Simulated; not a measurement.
## MoSi2, response to strain

Take MoSi2 (space group I4/mmm, No. 139; a = 3.1740 Å, c = 7.7787 Å; relaxed with 0.1 eV smearing) as the base. Axes: x, y, z lie along a, b, c of the conventional cell.

Strains are applied to the cell and any free atomic positions relax; under biaxial strain the out-of-plane vector relaxes too.

Calculations: LDA (plane waves to 420 eV, PAW, no spin-orbit coupling).

Candidates:
(a) biaxial strain +2.00 %, plane normal [001], relaxed out of plane
(b) biaxial strain +1.50 %, plane normal [001], relaxed out of plane
(c) biaxial strain −2.00 %, plane normal [001], relaxed out of plane
(d) biaxial strain −1.50 %, plane normal [001], relaxed out of plane

Notes on the quantities. in-plane stress: mean in-plane stress (compression positive).

Task: Order them by in-plane stress, highest first.

Result: (c) biaxial strain −2.00 %, plane normal [001], relaxed out of plane (+11.1 GPa), (d) biaxial strain −1.50 %, plane normal [001], relaxed out of plane (+8.1 GPa), (b) biaxial strain +1.50 %, plane normal [001], relaxed out of plane (-7.2 GPa), (a) biaxial strain +2.00 %, plane normal [001], relaxed out of plane (-9.5 GPa)

Stability against distortions was not tested. All final runs are without spin polarisation.

The program is an electronic-structure code.
